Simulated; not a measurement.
The parent structure is VO2 in the rutile structure (space group P4_2/mnm, No. 136; a = 4.537 Å, c = 2.803 Å; ferromagnetic).

Structures relaxed with PBEsol (PAW, no spin-orbit coupling), earlier PAW set.

Base:

Simulated powder pattern, Cu Kα, λ = 1.54184 Å (kinematic, ideal powder, no thermal factors, no anomalous dispersion; the 8 strongest lines at most, above 2 %, up to 2θ = 90°):

| 2θ (°) | I/Imax (%) | hkl |
|---|---|---|
| 27.81 | 100 | (110) |
| 37.72 | 48 | (101) |
| 42.84 | 17 | (111) |
| 55.94 | 56 | (211) |
| 57.45 | 19 | (220) |
| 65.00 | 9.6 | (310) |
| 70.79 | 20 | (301) |
| 73.77 | 9.3 | (112) |

One thing is altered: cell and atoms relaxed at a pressure of 4.5 GPa.

Problem. How do the reflections move or split?

Solution. 
Simulated powder pattern, Cu Kα, λ = 1.54184 Å (kinematic, ideal powder, no thermal factors, no anomalous dispersion; the 8 strongest lines at most, above 2 %, up to 2θ = 90°):

```tsv
2θ (°)	d (Å)	I/Imax (%)	hkl
27.98	3.189	100	(110)
37.94	2.371	49	(101)
43.10	2.099	17	(111)
56.30	1.634	56	(211)
57.82	1.595	19	(220)
65.44	1.426	9.7	(310)
71.26	1.323	19	(301)
74.25	1.277	9.3	(112)
```

The indices refer to the base's conventional cell; one index is shown for lines that coincide.

The magnetic state is the one reached from the starting moments; the real material's order can differ, and small cells can't hold many antiferromagnetic ones. Load acts through the strain it causes; cell and atoms are relaxed under it. Whether these cells are dynamically stable was not tested. No Hubbard U is applied, and correlation can decide whether such a compound is a metal. The base started in Pnnm and relaxed to P4_2/mnm at this level.
